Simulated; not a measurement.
Structure of molten Al$_{45}$O$_{72}$H$_{9}$ (periodic cell): The frame is taken from the liquid, at a set temperature of 3000 K (mean kinetic temperature of the stretch 3173 K), run with the CHGNet potential and a short-range wall. O atoms were pushed apart under 1.9 Å during the dynamics, to hinder bonds among them. The volume is set by the preparation, not predicted. It is a model cell: composition and starting density were chosen by hand, and all elements were melted together. The stretch lasted under a few ps.

```yaml
crystal:
  lattice:
    - [10.83048, 0.00000, 0.00000]
    - [0.00000, 10.83048, 0.00000]
    - [0.00000, 0.00000, 10.83048]
  atoms:
    - { symbol: Al, position: [0.90431, 0.91215, 0.46239] }
    - { symbol: Al, position: [0.32785, 0.98282, 0.16562] }
    - { symbol: Al, position: [0.25763, 0.21907, 0.57710] }
    - { symbol: Al, position: [0.95862, 0.44091, 0.99050] }
    - { symbol: Al, position: [0.68359, 0.82831, 0.99126] }
    - { symbol: Al, position: [0.82574, 0.62828, 0.85039] }
    - { symbol: Al, position: [0.05358, 0.69576, 0.84439] }
    - { symbol: Al, position: [0.20067, 0.98162, 0.67839] }
    - { symbol: Al, position: [0.49765, 0.92060, 0.78994] }
    - { symbol: Al, position: [0.45315, 0.19193, 0.81483] }
    - { symbol: Al, position: [0.44218, 0.00944, 0.52327] }
    - { symbol: Al, position: [0.97165, 0.28461, 0.67888] }
    - { symbol: Al, position: [0.04010, 0.60661, 0.40297] }
    - { symbol: Al, position: [0.32620, 0.47285, 0.49268] }
    - { symbol: Al, position: [0.63723, 0.12271, 0.06603] }
    - { symbol: Al, position: [0.25770, 0.49192, 0.03049] }
    - { symbol: Al, position: [0.52735, 0.27666, 0.52092] }
    - { symbol: Al, position: [0.41127, 0.48485, 0.73517] }
    - { symbol: Al, position: [0.87130, 0.81261, 0.24867] }
    - { symbol: Al, position: [0.65571, 0.12127, 0.34529] }
    - { symbol: Al, position: [0.68391, 0.40829, 0.70148] }
    - { symbol: Al, position: [0.84272, 0.13560, 0.23394] }
    - { symbol: Al, position: [0.80342, 0.73827, 0.57436] }
    - { symbol: Al, position: [0.94620, 0.18174, 0.95469] }
    - { symbol: Al, position: [0.61115, 0.56211, 0.46149] }
    - { symbol: Al, position: [0.15708, 0.27669, 0.83799] }
    - { symbol: Al, position: [0.27744, 0.67795, 0.27723] }
    - { symbol: Al, position: [0.55096, 0.70836, 0.63952] }
    - { symbol: Al, position: [0.02198, 0.31121, 0.38732] }
    - { symbol: Al, position: [0.17511, 0.25686, 0.12696] }
    - { symbol: Al, position: [0.93827, 0.95685, 0.06661] }
    - { symbol: Al, position: [0.25446, 0.71055, 0.55031] }
    - { symbol: Al, position: [0.18822, 0.76443, 0.09011] }
    - { symbol: Al, position: [0.81987, 0.46567, 0.48521] }
    - { symbol: Al, position: [0.16706, 0.95877, 0.45069] }
    - { symbol: Al, position: [0.57649, 0.61764, 0.93747] }
    - { symbol: Al, position: [0.64340, 0.37016, 0.99640] }
    - { symbol: Al, position: [0.69583, 0.13188, 0.81144] }
    - { symbol: Al, position: [0.22329, 0.04035, 0.93218] }
    - { symbol: Al, position: [0.73271, 0.61161, 0.20563] }
    - { symbol: Al, position: [0.43425, 0.68458, 0.11424] }
    - { symbol: Al, position: [0.50851, 0.42558, 0.19149] }
    - { symbol: Al, position: [0.81810, 0.19792, 0.49733] }
    - { symbol: Al, position: [0.85603, 0.94200, 0.77995] }
    - { symbol: Al, position: [0.41568, 0.22670, 0.11765] }
    - { symbol: O, position: [0.16590, 0.29171, 0.44660] }
    - { symbol: O, position: [0.80220, 0.34851, 0.60286] }
    - { symbol: O, position: [0.83308, 0.49544, 0.10292] }
    - { symbol: O, position: [0.26208, 0.12879, 0.17181] }
    - { symbol: O, position: [0.34981, 0.35519, 0.61295] }
    - { symbol: O, position: [0.85668, 0.88841, 0.62243] }
    - { symbol: O, position: [0.55570, 0.32958, 0.80448] }
    - { symbol: O, position: [0.47533, 0.05059, 0.10249] }
    - { symbol: O, position: [0.32243, 0.34622, 0.09745] }
    - { symbol: O, position: [0.68207, 0.90135, 0.80284] }
    - { symbol: O, position: [0.67148, 0.26505, 0.44489] }
    - { symbol: O, position: [0.69313, 0.78807, 0.20693] }
    - { symbol: O, position: [0.58259, 0.99334, 0.41305] }
    - { symbol: O, position: [0.98539, 0.72265, 0.50233] }
    - { symbol: O, position: [0.19969, 0.71886, 0.90612] }
    - { symbol: O, position: [0.09871, 0.02791, 0.79708] }
    - { symbol: O, position: [0.61339, 0.20852, 0.64127] }
    - { symbol: O, position: [0.88499, 0.23823, 0.33033] }
    - { symbol: O, position: [0.13714, 0.07104, 0.56534] }
    - { symbol: O, position: [0.11044, 0.35296, 0.71403] }
    - { symbol: O, position: [0.03495, 0.92356, 0.37900] }
    - { symbol: O, position: [0.53882, 0.29775, 0.06303] }
    - { symbol: O, position: [0.88929, 0.02146, 0.93058] }
    - { symbol: O, position: [0.19508, 0.60440, 0.14451] }
    - { symbol: O, position: [0.13155, 0.73893, 0.27697] }
    - { symbol: O, position: [0.43915, 0.80451, 0.71286] }
    - { symbol: O, position: [0.41052, 0.16969, 0.50647] }
    - { symbol: O, position: [0.39101, 0.61340, 0.61556] }
    - { symbol: O, position: [0.96359, 0.46072, 0.42630] }
    - { symbol: O, position: [0.43088, 0.59051, 0.22139] }
    - { symbol: O, position: [0.97090, 0.60725, 0.95485] }
    - { symbol: O, position: [0.57365, 0.45630, 0.56974] }
    - { symbol: O, position: [0.71361, 0.96911, 0.05398] }
    - { symbol: O, position: [0.09705, 0.38206, 0.21132] }
    - { symbol: O, position: [0.91020, 0.65451, 0.27578] }
    - { symbol: O, position: [0.16826, 0.70190, 0.69274] }
    - { symbol: O, position: [0.22762, 0.19508, 0.73020] }
    - { symbol: O, position: [0.13685, 0.19279, 0.97703] }
    - { symbol: O, position: [0.64226, 0.50011, 0.31795] }
    - { symbol: O, position: [0.56885, 0.09028, 0.91156] }
    - { symbol: O, position: [0.85617, 0.12452, 0.73928] }
    - { symbol: O, position: [0.74873, 0.23294, 0.96544] }
    - { symbol: O, position: [0.30721, 0.90219, 0.54433] }
    - { symbol: O, position: [0.29536, 0.43615, 0.86997] }
    - { symbol: O, position: [0.53127, 0.57124, 0.78014] }
    - { symbol: O, position: [0.94558, 0.31963, 0.89206] }
    - { symbol: O, position: [0.62289, 0.51433, 0.09394] }
    - { symbol: O, position: [0.73368, 0.64471, 0.69459] }
    - { symbol: O, position: [0.29056, 0.95675, 0.82611] }
    - { symbol: O, position: [0.77263, 0.61704, 0.48777] }
    - { symbol: O, position: [0.72228, 0.45749, 0.87897] }
    - { symbol: O, position: [0.89733, 0.82185, 0.08241] }
    - { symbol: O, position: [0.32645, 0.15230, 0.94386] }
    - { symbol: O, position: [0.60777, 0.71823, 0.49726] }
    - { symbol: O, position: [0.33453, 0.82005, 0.14542] }
    - { symbol: O, position: [0.11837, 0.41473, 0.99576] }
    - { symbol: O, position: [0.50442, 0.79186, 0.97618] }
    - { symbol: O, position: [0.32688, 0.75198, 0.41728] }
    - { symbol: O, position: [0.41335, 0.43698, 0.36407] }
    - { symbol: O, position: [0.19362, 0.55919, 0.47960] }
    - { symbol: O, position: [0.91094, 0.98515, 0.22483] }
    - { symbol: O, position: [0.93011, 0.20119, 0.11179] }
    - { symbol: O, position: [0.78907, 0.82539, 0.40230] }
    - { symbol: O, position: [0.67486, 0.18183, 0.21220] }
    - { symbol: O, position: [0.29234, 0.96460, 0.32302] }
    - { symbol: O, position: [0.96342, 0.24350, 0.52553] }
    - { symbol: O, position: [0.82102, 0.04731, 0.40770] }
    - { symbol: O, position: [0.73572, 0.69729, 0.94341] }
    - { symbol: O, position: [0.39756, 0.57088, 0.98948] }
    - { symbol: O, position: [0.47560, 0.05470, 0.68132] }
    - { symbol: O, position: [0.13887, 0.93644, 0.02744] }
    - { symbol: O, position: [0.92072, 0.79703, 0.83365] }
    - { symbol: H, position: [0.04763, 0.98211, 0.85222] }
    - { symbol: H, position: [0.11214, 0.82179, 0.31236] }
    - { symbol: H, position: [0.61382, 0.80926, 0.15587] }
    - { symbol: H, position: [0.12919, 0.46025, 0.21475] }
    - { symbol: H, position: [0.29590, 0.69071, 0.90376] }
    - { symbol: H, position: [0.80136, 0.44462, 0.16906] }
    - { symbol: H, position: [0.70188, 0.81314, 0.41424] }
    - { symbol: H, position: [0.31801, 0.87799, 0.37513] }
    - { symbol: H, position: [0.21962, 0.66514, 0.75635] }
```

All values below come from PBE, scalar-relativistic without spin-orbit coupling (plane waves to 420 eV, PAW). Sampling: the zone centre alone; Fermi-Dirac width 0.1 eV; no spin polarisation.

Problem. What static pressure (without the ions' kinetic part) does the frame have on this sampling and cutoff?

Solution. 9.03 GPa

Problem. What forces act on the atoms?

Solution. 
| atom | Fx | Fy | Fz |
|---|---|---|---|
| Al1 | -0.19 | 2.24 | 2.72 |
| Al2 | 1.89 | 2.22 | 0.45 |
| Al3 | -1.62 | 1.86 | -2.66 |
| Al4 | 1.02 | 1.44 | 1.86 |
| Al5 | -0.56 | 6.10 | -0.81 |
| Al6 | 1.03 | -1.08 | -2.73 |
| Al7 | -0.17 | 1.69 | -0.94 |
| Al8 | 3.41 | 0.37 | 4.44 |
| Al9 | 0.25 | 3.55 | 1.47 |
| Al10 | -0.95 | -1.66 | 0.34 |
| Al11 | 2.55 | 0.44 | -0.36 |
| Al12 | -1.13 | -0.28 | 0.52 |
| Al13 | -1.99 | 0.95 | 0.06 |
| Al14 | 0.19 | -2.04 | 0.42 |
| Al15 | -0.15 | -3.77 | -2.86 |
| Al16 | 0.20 | -1.88 | -2.75 |
| Al17 | -0.07 | 1.68 | 1.99 |
| Al18 | -3.11 | -2.85 | 0.95 |
| Al19 | 0.18 | 0.67 | -2.30 |
| Al20 | -2.49 | -3.58 | 7.04 |
| Al21 | -3.63 | -0.65 | 2.52 |
| Al22 | 2.97 | -2.53 | -3.42 |
| Al23 | 2.13 | 0.69 | 1.00 |
| Al24 | -1.64 | -2.17 | 1.48 |
| Al25 | -0.63 | 1.42 | -1.89 |
| Al26 | 2.59 | 4.05 | 4.08 |
| Al27 | 2.73 | -2.02 | 2.78 |
| Al28 | -3.23 | -1.28 | 4.70 |
| Al29 | 0.97 | 0.04 | -0.81 |
| Al30 | -1.47 | 1.60 | -1.05 |
| Al31 | 1.92 | 4.90 | 0.18 |
| Al32 | 1.48 | -1.47 | 1.93 |
| Al33 | -3.30 | 1.49 | -2.71 |
| Al34 | 0.59 | -0.31 | -0.33 |
| Al35 | 2.35 | 2.41 | -1.57 |
| Al36 | -1.28 | -1.16 | -2.42 |
| Al37 | 7.46 | 2.38 | -7.04 |
| Al38 | 0.46 | 1.45 | -0.98 |
| Al39 | -2.70 | 1.06 | 0.00 |
| Al40 | 1.77 | -1.16 | 0.54 |
| Al41 | 0.62 | 4.75 | -8.31 |
| Al42 | -1.30 | 4.36 | 3.95 |
| Al43 | -1.24 | -1.15 | -0.87 |
| Al44 | -1.04 | 0.12 | -0.38 |
| Al45 | -4.51 | -8.34 | -1.85 |
| O46 | 3.12 | -0.42 | 0.65 |
| O47 | 0.83 | 3.06 | 2.17 |
| O48 | 1.00 | -0.37 | 0.40 |
| O49 | 0.03 | 1.66 | 0.59 |
| O50 | 1.86 | 3.25 | -0.02 |
| O51 | 0.08 | 0.39 | -1.06 |
| O52 | -1.75 | 0.36 | 1.76 |
| O53 | -0.80 | 1.55 | 3.11 |
| O54 | -0.81 | 3.01 | 2.02 |
| O55 | -0.24 | 0.86 | 0.59 |
| O56 | -0.24 | -1.51 | -3.57 |
| O57 | -2.55 | -3.15 | -1.61 |
| O58 | -2.65 | 0.81 | 0.84 |
| O59 | 0.07 | 0.47 | 1.14 |
| O60 | 3.08 | -0.41 | 3.77 |
| O61 | -2.72 | 0.51 | 0.15 |
| O62 | 2.50 | -0.24 | 2.43 |
| O63 | 1.14 | 4.97 | 2.69 |
| O64 | 0.32 | -0.85 | -2.12 |
| O65 | -4.31 | 2.98 | -2.27 |
| O66 | 1.74 | -0.63 | 0.09 |
| O67 | -2.31 | -1.22 | 4.02 |
| O68 | 2.10 | 0.98 | -1.12 |
| O69 | 2.00 | -0.31 | -1.43 |
| O70 | -1.56 | 1.86 | -0.24 |
| O71 | 1.95 | -1.85 | -1.34 |
| O72 | -2.41 | -1.01 | -1.98 |
| O73 | -1.70 | -1.97 | -2.14 |
| O74 | 0.89 | 0.68 | -0.61 |
| O75 | -0.71 | -1.59 | 4.73 |
| O76 | -1.10 | -1.55 | -3.09 |
| O77 | 1.00 | -1.91 | 1.37 |
| O78 | -1.02 | 1.63 | 1.38 |
| O79 | -2.20 | -4.79 | 2.38 |
| O80 | -1.64 | -0.10 | -0.59 |
| O81 | -1.98 | 0.22 | 0.32 |
| O82 | 4.37 | -4.26 | -0.68 |
| O83 | -4.43 | -1.95 | -0.28 |
| O84 | 1.84 | 0.38 | -1.98 |
| O85 | -0.73 | 0.96 | -3.36 |
| O86 | -1.16 | 0.43 | -0.72 |
| O87 | -2.52 | -1.15 | 0.25 |
| O88 | -2.95 | 2.12 | 2.79 |
| O89 | 0.80 | -0.61 | -3.35 |
| O90 | 2.39 | 2.43 | 1.85 |
| O91 | -0.35 | 1.32 | -4.27 |
| O92 | -2.23 | 0.58 | -1.12 |
| O93 | 1.50 | 0.32 | 2.40 |
| O94 | 3.79 | -3.32 | -3.44 |
| O95 | 1.24 | -7.22 | -3.06 |
| O96 | 1.87 | 2.49 | -2.18 |
| O97 | -0.79 | -8.15 | 1.01 |
| O98 | 6.90 | 3.35 | -0.94 |
| O99 | -2.73 | 2.51 | -0.46 |
| O100 | -0.18 | -2.81 | 0.12 |
| O101 | -0.37 | 0.57 | 0.39 |
| O102 | 2.96 | -2.36 | 1.67 |
| O103 | 0.35 | -1.40 | -4.08 |
| O104 | 1.36 | -1.84 | -0.05 |
| O105 | -1.78 | 2.13 | -1.78 |
| O106 | -0.69 | 0.19 | -1.23 |
| O107 | 0.87 | -0.93 | 0.10 |
| O108 | 0.69 | -1.14 | -0.54 |
| O109 | 1.68 | 0.48 | -2.86 |
| O110 | -0.72 | -1.54 | 3.06 |
| O111 | 1.59 | -1.47 | 2.30 |
| O112 | -2.37 | 2.82 | 1.93 |
| O113 | -4.44 | -2.08 | 2.84 |
| O114 | 2.43 | 3.50 | 1.62 |
| O115 | -0.74 | -2.13 | 2.52 |
| O116 | -0.37 | -2.07 | 2.80 |
| O117 | 1.74 | -1.87 | -1.04 |
| H118 | -0.75 | -0.86 | 0.34 |
| H119 | -0.78 | -0.04 | 0.49 |
| H120 | 1.68 | 0.41 | 2.03 |
| H121 | 1.26 | 2.57 | -0.07 |
| H122 | -2.48 | 0.44 | -0.13 |
| H123 | 0.94 | -1.61 | 0.09 |
| H124 | -1.60 | 0.52 | -0.38 |
| H125 | 0.44 | 0.32 | -1.70 |
| H126 | 1.08 | 0.06 | -0.66 |
(forces in eV/Å)
